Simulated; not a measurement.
## Response to strain in Pt

Consider Pt in the fcc (Cu type) structure (space group Fm-3m, No. 225; a = 3.9721 Å; relaxed with 0.1 eV smearing). Axes: x, y, z lie along the cube axes.

Strains are applied to the cell and any free atomic positions relax; under biaxial strain the out-of-plane vector relaxes too.

Method: PBE, no spin-orbit coupling.

Candidates:
(a) biaxial strain −0.83 %, plane normal [111], relaxed out of plane
(b) biaxial strain −1.25 %, plane normal [111], relaxed out of plane
(c) biaxial strain +0.83 %, plane normal [111], relaxed out of plane

Notes on the quantities. in-plane stress: mean in-plane stress (compression positive).

### Question
Order them by in-plane stress, lowest first.

### Answer
(c) biaxial strain +0.83 %, plane normal [111], relaxed out of plane (-2.5 GPa), (a) biaxial strain −0.83 %, plane normal [111], relaxed out of plane (+2.7 GPa), (b) biaxial strain −1.25 %, plane normal [111], relaxed out of plane (+4.2 GPa)

Whether these cells are dynamically stable was not tested. All final runs are without spin polarisation.
